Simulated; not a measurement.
Cost and result by functional for the adsorption energy of NH2 on the 1x1 (100) surface of monoclinic ZrO2 (cut with top plane 2 O), one in a 1x1 cell, started at the site 'bridge O-O (span 5.4 Å)', in the program (plane waves, PAW). Single points on the PBE structure, on one kind of machine; costs are rough ratios of the slab run's core time (references not counted) to the cheapest single point. r2SCAN's cost holds its higher cutoff (500 against 420 eV). Differences are taken against r2SCAN for comparison alone: no measured value is at hand, so the table doesn't rank accuracy. The points keep PBE's geometry, so the relaxation of a polaron and the settling of charge on one site are left out.

Host crystal: monoclinic ZrO2, with a band gap (PBE, scalar-relativistic without spin-orbit coupling).

Slab: 27 atoms, 9.4 Å thick at the start under the adsorbate (thin: gaps and levels are the slab's own); k 4x4x1, smearing 0.01 eV, dipole-corrected; 12 atoms held, the rest relaxed; no symmetry held; spin-polarised, ending with about 1.0 μB a cell; orders that need a larger cell were not tried, no spin-orbit, no U, no dispersion correction. At the end it is bonded to Zr. In PBE it is, or lies within 0.03 eV of, the lowest of the starts that converged. These notes are the PBE run's. r2SCAN: The program's check for a lower electronic state was not made. Adsorption energies are against NH3(g) − ½ H2(g). A negative adsorption energy means that the adsorbate is more stable on the surface than in its reference.

| functional | relative cost | adsorption energy (eV) | less r2SCAN (eV) |
|---|---|---|---|
| RPBE | 1 | 1.53 | 0.44 |
| r2SCAN | 2 | 1.09 | 0.00 |
| PBE (the relaxed run's value) | – | 1.38 | 0.30 |

The values span 0.44 eV, while the single points' costs differ by a factor of roughly 2. Differences are of unrounded values.

The program is an electronic-structure code.
